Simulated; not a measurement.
Point defects in KTaO3

The parent structure is a 20-atom supercell of KTaO$_{3}$ in the cubic perovskite structure (space group Pm-3m, No. 221) at its relaxed geometry.

```yaml
crystal:
  lattice:
    - [4.02318, -4.02318, -4.02318]
    - [-4.02318, 4.02318, -4.02318]
    - [4.02318, 4.02318, 4.02318]
  atoms:
    - { symbol: K, position: [0.50000, 0.50000, 0.00000] }
    - { symbol: K, position: [0.00000, 0.00000, 0.00000] }
    - { symbol: K, position: [0.00000, 0.50000, 0.50000] }
    - { symbol: K, position: [0.50000, 0.00000, 0.50000] }
    - { symbol: Ta, position: [0.50000, 0.50000, 0.50000] }
    - { symbol: Ta, position: [0.00000, 0.00000, 0.50000] }
    - { symbol: Ta, position: [0.00000, 0.50000, 0.00000] }
    - { symbol: Ta, position: [0.50000, 0.00000, 0.00000] }
    - { symbol: O, position: [0.25000, 0.50000, 0.25000] }
    - { symbol: O, position: [0.75000, 0.00000, 0.25000] }
    - { symbol: O, position: [0.75000, 0.50000, 0.75000] }
    - { symbol: O, position: [0.25000, 0.00000, 0.75000] }
    - { symbol: O, position: [0.75000, 0.75000, 0.50000] }
    - { symbol: O, position: [0.25000, 0.25000, 0.50000] }
    - { symbol: O, position: [0.25000, 0.75000, 0.00000] }
    - { symbol: O, position: [0.75000, 0.25000, 0.00000] }
    - { symbol: O, position: [0.50000, 0.25000, 0.25000] }
    - { symbol: O, position: [0.00000, 0.75000, 0.25000] }
    - { symbol: O, position: [0.00000, 0.25000, 0.75000] }
    - { symbol: O, position: [0.50000, 0.75000, 0.75000] }
```

One neutral defect a cell, atoms relaxed at fixed cell.

Calculations: PBE (PAW, scalar-relativistic without spin-orbit coupling), earlier PAW set.

| change | pressure | largest displacement of a host atom from its site in the perfect cell | gap of the supercell |
|---|---|---|---|
| perfect supercell | 0.0 GPa | – | 2.17 eV |
| Li interstitial (started 1.74 Å from the nearest host atom) | 4.0 GPa | 0.29 Å | zero |
| O on a K site (antisite) | 0.2 GPa | 0.12 Å | 0.88 eV |
| Ta on a K site (antisite), symmetric start | -1.1 GPa | 0.07 Å | zero |

The magnetic state is the one reached from the starting moments; the real material's order can differ, and small cells can't hold many antiferromagnetic ones. The cell is small, so the values are those of an ordered compound at a high defect concentration; dilute-limit values will differ. The mesh was chosen for an insulator and is coarse for the gapless case. Defects with a symmetric start kept the site's symmetry and may sit on a saddle; the others started slightly shaken. With Ta present, leaving out spin-orbit coupling can change the band edges. Seeded moments were not kept for Li interstitial (started 1.74 Å from the nearest host atom). No Hubbard U is applied, and correlation can decide whether such a compound is a metal.
